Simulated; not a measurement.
LaB6, response to strain

Base system: LaB6 (space group Pm-3m, No. 221; a = 4.1550 Å). Axes: x, y, z lie along the cube axes.

Strains are applied to the cell and any free atomic positions relax; under biaxial strain the out-of-plane vector relaxes too; under stress the whole cell relaxes.

The values are results of DFT with PBE, PAW potentials and a 420 eV plane-wave cutoff, no spin-orbit coupling, not measurements.

Notes on the quantities. energy relative to the base: free energy F; pressure: mean of the normal stresses, compression positive.

```csv
change,energy relative to the base,pressure,volume per atom,space group
base,0 meV/atom,0.0 GPa,10.25 Å³,Pm-3m (No. 221)
"biaxial strain −0.96 %, plane normal [001], relaxed out of plane",+3.0 meV/atom,3.3 GPa,10.06 Å³,P4/mmm (No. 123)
"biaxial strain +2.81 %, plane normal [001], relaxed out of plane",+23 meV/atom,-8.1 GPa,10.80 Å³,P4/mmm (No. 123)
"biaxial strain −1.86 %, plane normal [111], relaxed out of plane",(withheld),(withheld),(withheld),R-3m (No. 166)
isotropic strain −2.57 %,+35 meV/atom,15.7 GPa,9.48 Å³,Pm-3m (No. 221)
uniaxial strain ε_yy = −5.23 %,+45 meV/atom,10.7 GPa,9.71 Å³,P4/mmm (No. 123)
"uniaxial stress, 3 GPa compression along x",+0.6 meV/atom,–,10.19 Å³,P4/mmm (No. 123)
"uniaxial stress, 8 GPa tension along z",+4.6 meV/atom,–,10.41 Å³,P4/mmm (No. 123)
tensor shear ε_xy = −0.95 %,+1.0 meV/atom,0.0 GPa,10.25 Å³,Cmmm (No. 65)
```

Problem. Some entries are withheld; estimate them.

Solution. 
- biaxial strain −1.86 %, plane normal [111], relaxed out of plane, energy relative to the base: +7.2 meV/atom
- biaxial strain −1.86 %, plane normal [111], relaxed out of plane, pressure: 4.1 GPa
- biaxial strain −1.86 %, plane normal [111], relaxed out of plane, volume per atom: 10.02 Å³

Without a gap, meshes like the base's 11×11×11 leave anisotropic stresses uncertain by several tenths of a GPa, and small strain energies with them. Beyond what the load breaks, stability against distortions was not tested. The final runs are not spin-polarised. An odd electron count without spin: LaB6.
